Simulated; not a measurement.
Starting structure for the (000-1) surface of wurtzite CdSe, Se-terminated, 2x2 with 2 NH2 on 4 top atoms (bottom of the slab: 2 H on 4 bottom sites).

```xyz
40
Lattice="8.7657 0.0000 0.0000 -4.3828 7.5913 0.0000 0.0000 0.0000 32.0000" Properties=species:S:1:pos:R:3 pbc="T T T"
Cd     2.1914     1.2652     9.8496
Cd     6.5743     1.2652     9.8496
Cd     0.0000     5.0609     9.8496
Cd     4.3828     5.0609     9.8496
Se     0.0000     2.5304    10.7385
Se     4.3828     2.5304    10.7385
Se    -2.1914     6.3261    10.7385
Se     2.1914     6.3261    10.7385
Cd     0.0000     2.5304    13.4269
Cd     4.3828     2.5304    13.4269
Cd    -2.1914     6.3261    13.4269
Cd     2.1914     6.3261    13.4269
Se     2.1914     1.2652    14.3158
Se     6.5743     1.2652    14.3158
Se     0.0000     5.0609    14.3158
Se     4.3828     5.0609    14.3158
Cd     2.1914     1.2652    17.0042
Cd     6.5743     1.2652    17.0042
Cd     0.0000     5.0609    17.0042
Cd     4.3828     5.0609    17.0042
Se     0.0000     2.5304    17.8931
Se     4.3828     2.5304    17.8931
Se    -2.1914     6.3261    17.8931
Se     2.1914     6.3261    17.8931
Cd     0.0000     2.5304    20.5815
Cd     4.3828     2.5304    20.5815
Cd    -2.1914     6.3261    20.5815
Cd     2.1914     6.3261    20.5815
Se     2.1914     1.2652    21.4704
Se     6.5743     1.2652    21.4704
Se     0.0000     5.0609    21.4704
Se     4.3828     5.0609    21.4704
H      2.1914     1.2652     8.0396
H      4.3828     5.0609     8.0396
N      2.1914     1.2652    23.3804
H      3.0114     1.2652    23.9604
H      1.3714     1.2652    23.9604
N      6.5743     1.2652    23.3804
H      7.3943     1.2652    23.9604
H      5.7543     1.2652    23.9604
```

The numbers are results of PBE (plane waves to 420 eV, PAW), not measurements.

Model: 40-atom slab, 15.9 Å thick at the start with caps and adatoms, 3x3x1 mesh, Fermi-Dirac 0.025 eV, dipole correction, 8 atoms held, the rest relaxed; no symmetry held; no spin, no spin-orbit, no U. Held atoms (counted from 1): 9, 10, 11, 12, 13, 14, 15, 16.

Question: Which atoms move most when this structure relaxes, how far, and what energy is gained?

Answer: the energy falls by 2.71 eV; like top atoms buckled by 0.4 Å. It is one candidate, not shown to be the stable structure of the face. Moves over a fifth of the largest (Å, atoms counted from 1):

| atom | Δx | Δy | Δz |
|---|---|---|---|
| H36 | -1.21 | 1.05 | -0.57 |
| H40 | 0.76 | -0.80 | -0.44 |
| H37 | 0.90 | -0.50 | -0.35 |
| H39 | 0.58 | -0.10 | -0.71 |
| Cd3 | -0.04 | 0.02 | 0.70 |
| Cd2 | -0.04 | 0.02 | 0.69 |
| N35 | -0.58 | 0.09 | -0.29 |
| Cd1 | 0.17 | -0.10 | -0.44 |
| Cd4 | 0.17 | -0.10 | -0.44 |
| N38 | 0.38 | 0.04 | -0.24 |

Path of the relaxation:

```csv
step,E − E_final (eV)
1,2.712
6,0.295
11,0.157
17,0.137
23,0.063
28,0.034
34,0.009
39,0.000
```
